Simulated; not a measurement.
(SiC)9/(GaN)1 wurtzite (10-10) superlattice on SiC (SiC held in this type, which need not be the stable form)

A (10-10) superlattice of 9 layers of SiC and 1 of GaN (both in the wurtzite type), in-plane lattice that of SiC; the cell holds Si18C18Ga2N2 (SiC held in this type, which need not be the stable form).

Method: PBE (plane waves to 420 eV, PAW). Spin–orbit coupling is left out; PBE gaps are too small against experiment. Its k-point mesh 8×5×1, Fermi–Dirac width 0.01 eV.

The period comes out as 26.91 Å and the in-plane lattice vector is 3.092 Å. The strain of bulk GaN held on this lattice, in plane and along the normal is -3.92 and -3.23 %, then +2.36 % and the PBE gap of the superlattice over the mesh and listed points off it is 2.47 eV.

```xyz
40
Lattice="3.0919 0.0000 0.0000 0.0000 5.0742 0.0000 0.0000 0.0000 26.9108" Properties=species:S:1:pos:R:3 pbc="T T T"
Si     0.0000     0.0161    -0.0120
C      0.0000     1.8865     0.0240
Si     1.5460     2.5232     0.8823
C      1.5460     4.4298     0.8499
Si     1.5460    -0.0089     2.6501
C      1.5460     1.8970     2.6692
Si     0.0000     2.5244     3.5558
C      0.0000     4.4328     3.5418
Si     0.0000    -0.0097     5.3311
C      0.0000     1.8969     5.3401
Si     1.5460     2.5264     6.2301
C      1.5460     4.4338     6.2238
Si     1.5460    -0.0100     8.0106
C      1.5460     1.8970     8.0148
Si     0.0000     2.5269     8.9064
C      0.0000     4.4341     8.9033
Si     0.0000    -0.0100    10.6889
C      0.0000     1.8970    10.6915
Si     1.5460     2.5271    11.5839
C      1.5460     4.4342    11.5813
Si     1.5460    -0.0102    13.3664
C      1.5460     1.8970    13.3696
Si     0.0000     2.5271    14.2623
C      0.0000     4.4341    14.2581
Si     0.0000    -0.0107    16.0427
C      0.0000     1.8967    16.0490
Si     1.5460     2.5274    16.9418
C      1.5460     4.4340    16.9327
Si     1.5460    -0.0127    18.7171
C      1.5460     1.8956    18.7310
Si     0.0000     2.5282    19.6228
C      0.0000     4.4341    19.6037
Si     0.0000    -0.0139    21.3905
C      0.0000     1.8927    21.4230
Si     1.5460     2.5532    22.2848
C      1.5460     4.4236    22.2489
Ga     1.5460     0.0579    24.1069
N      1.5460     2.0349    23.9985
Ga     0.0000     2.5950    25.0767
N      0.0000     4.5720    25.1852
```
